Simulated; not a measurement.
**Rh: response to strain**

The reference is Rh in the fcc (Cu type) structure (space group Fm-3m, No. 225; a = 3.802 Å; relaxed with 0.1 eV smearing).

Strains are applied to the cell and any free atomic positions relax.

The values are results of r2SCAN, spin-orbit coupling left out, not measurements.

Candidates:
(a) isotropic strain +1.00 %
(b) isotropic strain +2.50 %
(c) isotropic strain +2.00 %

Notes on the quantities. energy relative to the base: free energy F.

Problem. Order them by energy relative to the base, lowest first.

Solution. (a) isotropic strain +1.00 % (+10 meV/atom), (c) isotropic strain +2.00 % (+40 meV/atom), (b) isotropic strain +2.50 % (+61 meV/atom)

Whether these cells are dynamically stable was not tested. The final runs are not spin-polarised. Rh lies near a magnetic instability that expansion can trigger; it was not tested.
